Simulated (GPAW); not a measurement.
A working GPAW input for Ba₃PN (Pm-3m, 5 atoms in the cell) (DFT LDA (Perdew-Wang 92), real-space grid, GPAW PAW datasets LDA (gpaw-data 1.0.1)):

```python
from ase import Atoms
from gpaw import GPAW

atoms = Atoms(['Ba', 'Ba', 'Ba', 'P', 'N'],
              cell=[[5.450730, 0.000000, 0.000000],
                    [0.000000, 5.450730, 0.000000],
                    [0.000000, 0.000000, 5.450730]],
              scaled_positions=[[0.000000, 0.500000, 0.500000],
                                [0.500000, 0.000000, 0.500000],
                                [0.500000, 0.500000, 0.000000],
                                [0.000000, 0.000000, 0.000000],
                                [0.500000, 0.500000, 0.500000]],
              pbc=True)

calc = GPAW(mode='fd',
            h=0.18,
            xc='LDA',
            kpts={'size': (4, 4, 4), 'gamma': True},
            occupations={'name': 'fermi-dirac', 'width': 0.1},
            nbands=-13,
            convergence={'density': 1e-05},
            symmetry={'symmorphic': False, 'tolerance': 0.0005},
            maxiter=150)

atoms.calc = calc

energy = atoms.get_potential_energy()
print('Energy (eV):', round(energy, 6))
forces = atoms.get_forces()
print('Forces (eV/Ang):')
print(forces.round(5))
```

The run converged in 35 iterations: free energy E − TS (from the program's reference atoms) -25.0157 eV; Fermi level (on the code's own zero) 6.71 eV. Each of these slips is then made, one at a time:

(1)
```diff
-            occupations={'name': 'fermi-dirac', 'width': 0.1},
+            occupations={'name': 'fermi-dirac', 'width': 298.15},
-            maxiter=150)
+            maxiter=40)
```

(2)
```diff
+            setups={'N': 'd'},
```

Problem. Predict the outcome of each change.

Solution. 
(1) An energy in the wrong unit: 298.15 looks like a temperature in kelvin, but the width is read in eV. The run ended unconverged at the lowered cap of 40 iterations, with the energy still drifting slowly; whether it would converge within the original 150 was not tested. The message: gpaw.KohnShamConvergenceError: Did not converge! See text output for help.

(2) A potential or basis that cannot be found. The program stopped before any SCF iteration, with the message: FileNotFoundError: Could not find required PAW dataset file "N.d.LDA"..

The starting cell comes from a database of computed structures (which also holds hypothetical and non-ambient phases and stackings), without a prior relaxation at this level. The run gives no clean gap (levels at the Fermi energy touch, overlap or are partly filled at this smearing), which alone does not show that the compound is a metal.

Left out of this page: 3 runs of the series outside the window shown, repeating another row's setting, or not comparable.
